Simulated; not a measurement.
Electronic density of states of amorphous Si64, density 2.28 g/cm³, on a 2×2×2 Γ-centred mesh with a Gaussian width of 0.1 eV; energies count from the Fermi level. Cell and mesh are small, so fine structure isn't converged. These are PBE, scalar-relativistic without spin-orbit coupling (plane waves to 420 eV, PAW) values and carry that method's errors. Sampling: a 2×2×2 Γ-centred mesh; Fermi-Dirac width 0.05 eV; no spin polarisation. The levels at the Fermi energy are partly filled. A closed spacing in one fast-quenched cell at PBE doesn't show the material to be a metal.

The cell was made by melting and quenching with the CHGNet potential and then relaxed with DFT. The hot cell started wider than the set density and was brought back towards it in steps. It is the lowest in DFT energy of 2 quenches. It is a model cell: composition and starting density were chosen by hand, and all elements were melted together. No dispersion term was used. A short ab initio anneal came between quench and relaxation. Its density started from a set value of 2.28 and ended at 2.28 g/cm³. The simulated quench (nominally 58 K/ps over its main leg) is rapid and tends to freeze in more defects than a deposited or slowly cooled glass has. One small periodic cell is one sample of the glass; other quenches scatter about these values. The volume was held where the preparation left it and the shape relaxed, at a PBE pressure of -1.7 GPa (tension). Stress components on the final sampling reach 1.8 GPa. On a 2×2×2 Γ-centred mesh force components of up to 0.28 eV/Å stay, since the relaxation ran on one k-point at (1/4, 1/4, 1/4).

```tsv
E - EF (eV)	states/(eV atom)
-12.00	0.07
-11.90	0.11
-11.80	0.09
-11.70	0.09
-11.60	0.12
-11.50	0.17
-11.40	0.17
-11.30	0.18
-11.20	0.19
-11.10	0.19
-11.00	0.24
-10.90	0.26
-10.80	0.18
-10.70	0.18
-10.60	0.19
-10.50	0.20
-10.40	0.23
-10.30	0.21
-10.20	0.22
-10.10	0.23
-10.00	0.31
-9.90	0.37
-9.80	0.36
-9.70	0.39
-9.60	0.30
-9.50	0.22
-9.40	0.25
-9.30	0.24
-9.20	0.28
-9.10	0.33
-9.00	0.29
-8.90	0.28
-8.80	0.28
-8.70	0.27
-8.60	0.29
-8.50	0.25
-8.40	0.24
-8.30	0.28
-8.20	0.29
-8.10	0.26
-8.00	0.28
-7.90	0.28
-7.80	0.28
-7.70	0.29
-7.60	0.29
-7.50	0.29
-7.40	0.26
-7.30	0.27
-7.20	0.26
-7.10	0.31
-7.00	0.27
-6.90	0.22
-6.80	0.25
-6.70	0.27
-6.60	0.26
-6.50	0.28
-6.40	0.31
-6.30	0.29
-6.20	0.28
-6.10	0.32
-6.00	0.28
-5.90	0.23
-5.80	0.25
-5.70	0.27
-5.60	0.21
-5.50	0.21
-5.40	0.25
-5.30	0.30
-5.20	0.37
-5.10	0.29
-5.00	0.29
-4.90	0.32
-4.80	0.32
-4.70	0.39
-4.60	0.38
-4.50	0.33
-4.40	0.37
-4.30	0.41
-4.20	0.41
-4.10	0.43
-4.00	0.44
-3.90	0.43
-3.80	0.42
-3.70	0.42
-3.60	0.45
-3.50	0.45
-3.40	0.44
-3.30	0.49
-3.20	0.51
-3.10	0.46
-3.00	0.48
-2.90	0.56
-2.80	0.57
-2.70	0.51
-2.60	0.52
-2.50	0.58
-2.40	0.60
-2.30	0.62
-2.20	0.58
-2.10	0.58
-2.00	0.55
-1.90	0.54
-1.80	0.56
-1.70	0.53
-1.60	0.53
-1.50	0.56
-1.40	0.56
-1.30	0.53
-1.20	0.51
-1.10	0.49
-1.00	0.39
-0.90	0.38
-0.80	0.37
-0.70	0.38
-0.60	0.33
-0.50	0.28
-0.40	0.25
-0.30	0.18
-0.20	0.13
-0.10	0.18
0.00	0.23
0.10	0.26
0.20	0.22
0.30	0.22
0.40	0.26
0.50	0.25
0.60	0.28
0.70	0.31
0.80	0.33
0.90	0.38
1.00	0.41
1.10	0.48
1.20	0.49
1.30	0.45
1.40	0.47
1.50	0.53
1.60	0.53
```
